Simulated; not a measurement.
# Thickness series in NaI

The reference is NaI in the rock salt structure (space group Fm-3m, No. 225).

```xyz
2
Lattice="0.0000 3.2645 3.2645 3.2645 0.0000 3.2645 3.2645 3.2645 0.0000" Properties=species:S:1:pos:R:3 pbc="T T T"
I      0.0000     0.0000     0.0000
Na     3.2645     3.2645     3.2645
```

Cartesian axes are those of the cell as printed.

Free-standing slabs (2 atom(s) a layer) normal to the z axis with 15 Å of vacuum; in-plane cell held at bulk.

Method: PBE (PAW, scalar-relativistic without spin-orbit coupling).

Notes on the quantities. excess energy per area of both faces: slab less bulk energy over the cell's area: twice a surface energy; layer's space group: with vacuum.

| variant | excess energy per area of both faces | band gap | layer's space group | gap character | thickness between the outermost nuclei |
|---|---|---|---|---|---|
| base | – | 3.58 eV | – | – | – |
| 1 layer | – | 3.64 eV | P4/mmm (No. 123) | indirect, M → Γ | – |
| 2 layers | 0.16 J/m² | 3.82 eV | P4/nmm (No. 129) | indirect, k = (0, 0.286, 0) in the run's primitive reciprocal basis → Γ | 3.48 Å |
| 3 layers | 0.18 J/m² | 3.72 eV | P4/mmm (No. 123) | direct at Γ | 6.65 Å |
| 4 layers | 0.18 J/m² | 3.70 eV | P4/nmm (No. 129) | direct at Γ | 9.95 Å |
| 5 layers | 0.18 J/m² | 3.66 eV | P4/mmm (No. 123) | direct at Γ | 13.20 Å |
| 6 layers | 0.18 J/m² | 3.65 eV | P4/nmm (No. 129) | direct at Γ | 16.47 Å |
| 7 layers | 0.18 J/m² | 3.63 eV | P4/mmm (No. 123) | direct at Γ | 19.74 Å |

The excess energy carries the mismatch between the slab's and the bulk's meshes. Spin-orbit coupling, missing from the scalar runs, can matter with I. Whether these cells are dynamically stable was not tested. k-point labels follow each cell's own Brillouin zone.
